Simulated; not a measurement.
A 64-atom cell of Cl vacancy + 1 H in rock-salt NaCl, charge 0, off equilibrium (a step of a relaxation). The numbers are results of PBE, PAW (plane waves to 420 eV), not measurements. 2×2×2 shifted k-points, no spin polarisation. The relaxation began from host sites, with small random moves. Other starts of this defect can end lower.

```
64
Lattice="11.395 0.000 0.000 0.000 11.395 0.000 0.000 0.000 11.395" Properties=species:S:1:pos:R:3 pbc="T T T"
Na    -0.044     0.021    -0.034
Na     0.055     2.853     2.873
Na     2.836    -0.039     2.893
Na     2.845     2.846    -0.008
Cl     0.007     2.854    -0.001
Cl     2.857     0.001    -0.003
Cl     2.848     2.840     2.850
Na    -0.057    -0.019     5.695
Na     0.003     2.851     8.538
Na     2.845     0.006     8.552
Na     2.857     2.850     5.694
Cl    -0.001    -0.009     8.544
Cl    -0.007     2.847     5.702
Cl     2.841    -0.005     5.698
Cl     2.843     2.848     8.553
Na     0.004     5.703     0.006
Na     0.019     8.603     2.853
Na     2.842     5.703     2.852
Na     2.853     8.550     0.007
Cl     0.006     5.691     2.849
Cl    -0.007     8.550    -0.004
Cl     2.843     5.692     0.005
Cl     2.842     8.540     2.851
Na     0.009     5.696     5.699
Na    -0.005     8.553     8.543
Na     2.857     5.699     8.547
Na     2.848     8.538     5.693
Cl     0.008     5.696     8.543
Cl     0.008     8.544     5.700
Cl     2.855     5.697     5.691
Cl     2.847     8.538     8.544
Na     5.704    -0.004    -0.004
Na     5.704     2.844     2.852
Na     8.499    -0.013     2.884
Na     8.549     2.844    -0.007
Cl     5.706    -0.002     2.851
Cl     5.699     2.840    -0.001
Cl     8.552     0.006     0.003
Cl     8.548     2.850     2.857
Na     5.701     0.007     5.694
Na     5.689     2.850     8.547
Na     8.538    -0.002     8.550
Na     8.547     2.840     5.696
Cl     5.705     0.002     8.551
Cl     5.701     2.842     5.693
Cl     8.547     0.003     5.706
Cl     8.554     2.846     8.543
Na     5.706     5.701     0.002
Na     5.693     8.547     2.841
Na     8.539     5.703     2.847
Na     8.554     8.545     0.005
Cl     5.703     5.702     2.854
Cl     5.704     8.542    -0.005
Cl     8.550     5.704    -0.005
Cl     8.546     8.550     2.841
Na     5.705     5.692     5.699
Na     5.690     8.548     8.543
Na     8.547     5.694     8.554
Na     8.551     8.553     5.698
Cl     5.691     5.698     8.540
Cl     5.699     8.554     5.702
Cl     8.540     5.701     5.704
Cl     8.548     8.554     8.543
H      0.047     0.037     1.965
```

Task: Which atoms (counted from 1) feel the largest forces, and how much energy is released by the end of this relaxation?

Result: 
```tsv
atom	Fx	Fy	Fz	size (eV/Å)
H64	0.01	-0.05	1.20	1.20
Na3	-0.14	0.08	-0.27	0.32
Na34	0.16	0.05	-0.24	0.29
Na2	-0.08	-0.15	-0.23	0.29
Na17	-0.04	0.08	-0.22	0.23
```
Relaxation lowers the energy by 0.49 eV.
